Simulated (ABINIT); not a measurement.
## Refining one setting for Ag2O (Pn-3m, 6 atoms in the cell)

```yaml
crystal:
  lattice:
    - [4.75399, 0.00000, 0.00000]
    - [0.00000, 4.75399, 0.00000]
    - [0.00000, 0.00000, 4.75399]
  atoms:
    - { symbol: Ag, position: [0.25000, 0.25000, 0.75000] }
    - { symbol: Ag, position: [0.25000, 0.75000, 0.25000] }
    - { symbol: Ag, position: [0.75000, 0.75000, 0.75000] }
    - { symbol: Ag, position: [0.75000, 0.25000, 0.25000] }
    - { symbol: O, position: [0.00000, 0.00000, 0.00000] }
    - { symbol: O, position: [0.50000, 0.50000, 0.50000] }
```

Method of the run: PBE, PAW (JTH v2.0 PBE PAW) (plane waves; ABINIT).

The starting cell comes from a database of computed structures (which also holds hypothetical and non-ambient phases and stackings), without a prior relaxation at this level. The run gives no clean gap (levels at the Fermi energy touch, overlap or are partly filled at this smearing), which alone does not show that the compound is a metal.

Held fixed: pseudos = [Ag.GGA_PBE-JTH.xml, O.GGA_PBE-JTH.xml]; pawxcdev = 0; ixc = 11; occopt = 6; tsmear = 0.05 eV; ngkpt = 5 5 5; nshiftk = 1; shiftk = 0 0 0; potentials = JTH v2.0 PBE PAW; nband = 36; kptopt = 1; nstep = 50; tolvrs = 1e-11. Moved along with it: pawecutdg.

ΔF is the free energy per atom less that of the last row (94 Ry).

The series runs over ecut = 18.8 Ry; 24 Ry; 28 Ry; 32 Ry; 38 Ry; 42 Ry; 48 Ry; 54 Ry; 62 Ry; 70 Ry; 82 Ry; 94 Ry.

### Question
From which setting on does the pressure stay within 0.05 GPa of the last one?

### Answer
From ecut = 82 Ry on; the one before it is off by 0.082 GPa. Only the last setting checks this, so the series should go further.

### Question
From which setting on does the energy stay within 2 meV/atom of the last one?

### Answer
From ecut = 70 Ry on; the one before it is off by 4.8 meV/atom.

```json
[
 {"ecut": "18.8 Ry", "ΔF (meV/atom)": "2044.5", "pressure (GPa)": "-66.78", "plane waves": "1006", "iterations": "15"},
 {"ecut": "24 Ry", "ΔF (meV/atom)": "457.0", "pressure (GPa)": "-14.36", "plane waves": "1456", "iterations": "14"},
 {"ecut": "28 Ry", "ΔF (meV/atom)": "152.2", "pressure (GPa)": "-3.91", "plane waves": "1825", "iterations": "15"},
 {"ecut": "32 Ry", "ΔF (meV/atom)": "51.0", "pressure (GPa)": "0.52", "plane waves": "2241", "iterations": "15"},
 {"ecut": "38 Ry", "ΔF (meV/atom)": "18.9", "pressure (GPa)": "2.86", "plane waves": "2899", "iterations": "16"},
 {"ecut": "42 Ry", "ΔF (meV/atom)": "16.7", "pressure (GPa)": "2.99", "plane waves": "3353", "iterations": "15"},
 {"ecut": "48 Ry", "ΔF (meV/atom)": "13.1", "pressure (GPa)": "2.86", "plane waves": "4095", "iterations": "15"},
 {"ecut": "54 Ry", "ΔF (meV/atom)": "9.0", "pressure (GPa)": "2.86", "plane waves": "4871", "iterations": "16"},
 {"ecut": "62 Ry", "ΔF (meV/atom)": "4.8", "pressure (GPa)": "2.88", "plane waves": "5996", "iterations": "15"},
 {"ecut": "70 Ry", "ΔF (meV/atom)": "1.62", "pressure (GPa)": "2.93", "plane waves": "7190", "iterations": "15"},
 {"ecut": "82 Ry", "ΔF (meV/atom)": "0.33", "pressure (GPa)": "3.05", "plane waves": "9126", "iterations": "15"},
 {"ecut": "94 Ry", "ΔF (meV/atom)": "0.00", "pressure (GPa)": "3.02", "plane waves": "11215", "iterations": "15"}
]
```
